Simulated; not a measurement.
Cubic perovskite RbCaF3 (cubic form, which distorts at low temperature), treated with RPBE (PAW).

Settings: plane-wave cutoff 520 eV, 8×8×8 k mesh, Fermi–Dirac smearing 0.01 eV, scalar-relativistic PAW data made under PBE.

Pressure at four volumes; x = ln(V/19.596 Å³). One pressure is withheld.

```tsv
V (Å³/atom)	x	P (GPa)
18.420	-0.0619	2.823
19.596	0.0000	0.000
20.379	0.0392	-1.426
20.771	0.0582	?
```

Pass a parabola P(x) through the three rows shown, estimate the bulk modulus and its pressure derivative near zero pressure, and predict the withheld pressure.

Slopes between the rows: (0.000 − (2.823))/(0.0000 − (-0.0619)) = -45.61 and (-1.426 − (0.000))/(0.0392 − (0.0000)) = -36.38 GPa. Their difference over the span 0.1011 is c = 9.23/0.1011 = 91.3 GPa, so P(x) = 2.823 + (-45.61)(x − (-0.0619)) + 91.3 (x − (-0.0619))(x − (0.0000)). At the middle row B = −dP/dx = −[-45.61 + 91.3 × 0.0619] = 40.0 GPa, and B′ = dB/dP = 2c/B = 4.6. At x = 0.0582 the parabola gives -2.017 GPa; the run gives -2.031 GPa. The Birch–Murnaghan fit to the energies at all volumes has B0 = 39.7 GPa and B′ = 4.5.

Note: the cell is over a tenth larger than the published one: the level's own overestimate first of all, though another phase or state, or a fault of the published cell, is possible; the relaxation could not lower the start's symmetry, so the cell can be a saddle point above a distorted one.

The program is a code for electronic structure.
